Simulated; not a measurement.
Checking a run of the unnamed code on ScB12 (Fm-3m, 13 atoms in the cell). The aim is a self-consistent single point with DFT, r2SCAN, plane waves, default PAW files made with PBE.

The input file:

Unnamed-code input:
```yaml
crystal:
  lattice:
    - [0.000000, 3.701000, 3.701000]
    - [3.701000, 0.000000, 3.701000]
    - [3.701000, 3.701000, 0.000000]
  atoms:
    - { symbol: Sc, position_ang: [0.000000, 0.000000, 0.000000] }
    - { symbol: B, position_ang: [3.701000, 4.948237, 4.948237] }
    - { symbol: B, position_ang: [2.453763, 3.701000, 4.948237] }
    - { symbol: B, position_ang: [3.701000, 2.453763, 4.948237] }
    - { symbol: B, position_ang: [4.948237, 3.701000, 4.948237] }
    - { symbol: B, position_ang: [3.701000, 2.453763, 2.453763] }
    - { symbol: B, position_ang: [2.453763, 3.701000, 2.453763] }
    - { symbol: B, position_ang: [3.701000, 4.948237, 2.453763] }
    - { symbol: B, position_ang: [4.948237, 3.701000, 2.453763] }
    - { symbol: B, position_ang: [4.948237, 2.453763, 3.701000] }
    - { symbol: B, position_ang: [4.948237, 4.948237, 3.701000] }
    - { symbol: B, position_ang: [2.453763, 2.453763, 3.701000] }
    - { symbol: B, position_ang: [2.453763, 4.948237, 3.701000] }
basis:
  ecutwfc: 200.0
kpoints:
  mp_grid: { grid: [4, 4, 4] }
hamiltonian:
  xc: r2scan
  pseudopotentials: { kind: paw }
scf:
  occupations: { method: cold, width: 0.136 }
output:
  forces: true
  eigenvalues: true
  stress: true
```

Output, abridged:

```
WARN basis.ecutwfc = 200 eV is below the records' recommended cutoff, and the density's cutoff is lower with it unless basis.ecutrho_ratio is high enough to …
   [... lines left out ...]
Pseudopotentials: kind: paw
Pseudopotential: Sc, paw, valence charge 11
Pseudopotential: B, paw, valence charge 3
Crystal: 13 atoms, lattice volume = 101.388 Å³
Basis set: ecut = 200 eV, 645 PW (Γ), exchange–correlation on 100×100×100 points (64 copies of the dense FFT grid, shifted against one another)
Bands: 37, of which v1, the nominal top of the filled ones, is band 24 counted from 1 (23 counted from 0)
Symmetry: 48 space group operations
Space group: Fm-3m (ITA 225), of the structure as read, at distance tolerance 4.7e-5 Å
k-points: 8 of 64
PAW frozen core: Sc, regenerated for the run's functional
PAW frozen core: B, regenerated for the run's functional
Initial density: superposition of atomic densities (neutral atoms: chi_scale 0, normalization atom), corrected by the library's trained network
Initial wavefunctions: pseudopotential atomic-orbital guess
Eigensolver: davidson
Functional: x = r2scan, c = r2scan; τ floored in thin density (d = 2e-4 eV/Å³)
SCF iter   1: F=—  HF=-4014.128275 eV  |F-HF|=—  |Δ(HF+E_count)|=         —  Δρ=2.74e-2  dr2=3.75e-1  dr2_τ=1.42e0  ethr=1.77e-3  ⟨swp⟩=5.6  Hψ=1329  notcnv=0  defer=7
all-band conjugate gradients solve this SCF's bands
preconditioner: auto → none
SCF iter   2: F=—  HF=-4014.513862 eV  |F-HF|=—  |Δ(HF+E_count)|=   3.86e-1  S|Δr|=    0.00e0  Δρ=1.21e-2  dr2=1.77e-1  dr2_τ=1.38e-2  ethr=7.98e-4  ⟨swp⟩=2.6  Hψ=622  notcnv=0  defer=48
   [... lines left out ...]
SCF iter   6: F=—  HF=-4014.510013 eV  |F-HF|=—  |Δ(HF+E_count)|=   1.96e-4  S|Δr|=    0.00e0  Δρ=1.41e-4  dr2=7.65e-6  dr2_τ=1.47e-6  ethr=6.14e-7  ⟨swp⟩=2.2  Hψ=436  notcnv=0  defer=48
SCF iter   7: F=—  HF=-4014.510031 eV  |F-HF|=—  |Δ(HF+E_count)|=   1.81e-5  S|Δr|=    0.00e0  Δρ=1.68e-5  dr2=1.82e-7  dr2_τ=1.90e-8  ethr=1.63e-8  ⟨swp⟩=2.4  Hψ=429  notcnv=0  defer=48
SCF iter   8: F=-4014.510031 eV  HF=-4014.510031 eV  |F-HF|=2.95e-10  |Δ(HF+E_count)|=   3.14e-8  S|Δr|=    0.00e0  Δρ=1.57e-6  dr2=1.39e-9  dr2_τ=5.83e-11  ethr=2.13e-10  ⟨swp⟩=9.6  Hψ=1315  notcnv=0
SCF 1 converged in 8 iterations: F = -4014.510031 eV  dr2 = 1.39e-9
Stability not checked (fill_not_monotonic)
Free energy (F): -4014.510031 eV
Internal energy: -4014.484040 eV  (E = F + TS)
E sigma→0 (E₀):  -4014.501367 eV
Entropy (-TS):   -0.025992 eV (-1.999 meV/atom)
Fermi energy:    10.613896 eV
--- Forces (eV/Å), atoms counted from 1 ---
  atom   1  Sc    -0.00000000     0.00000000     0.00000000
  atom   2  B      0.00000000     0.32678581     0.32678581
  atom   3  B     -0.32678581     0.00000000     0.32678581
   [... lines left out ...]
  atom  13  B     -0.32678581     0.32678581     0.00000000
--- Stress (GPa, compression-positive) ---
       11.579851      -0.000000      -0.000000
       -0.000000      11.579851       0.000000
        0.000000      -0.000000      11.579851
  P = ⅓ Tr σ = 11.5799 GPa (115.799 kbar)
  The stress holds the Pulay correction. Without it, at fixed plane waves, as pw.x and ABINIT print it: P = -36.8098 GPa
```

Q: Is this run sound? If not, what is wrong?

A: The run is not sound. The fault is a basis or grid far too coarse for these potentials. The error of an incomplete plane-wave basis or grid does not cancel at such settings. To fix it, restore the cutoff that the potentials need and check convergence. The run converged in 8 iterations without an error; against the sound input the free energy rises by 578 meV/atom, the pressure goes from 0.16 to 11.58 GPa and the largest force goes from 0.339 to 0.462 eV/Å. At a fixed set of plane waves, without the program's Pulay estimate, the pressure is -36.81 GPa against 0.12 GPa.

The sound input it was made from differs as follows (other fixes are possible):
```diff
-basis:
-  ecutwfc: 200.0
```

With that input, the run converged in 8 iterations: free energy E − TS (on the zero of these files) -4022.0220 eV; Fermi level (on the code's own zero) 10.53 eV; pressure 0.16 GPa; largest force (vector length) 0.339 eV/Å (DFT, r2SCAN, plane waves, default PAW files made with PBE).

On the sound input: the starting cell comes from a database of published, mostly measured structures (it also holds non-ambient and calculated ones), without a prior relaxation at this level. The unnamed code's pressure includes its estimate of the finite-basis (Pulay) stress.
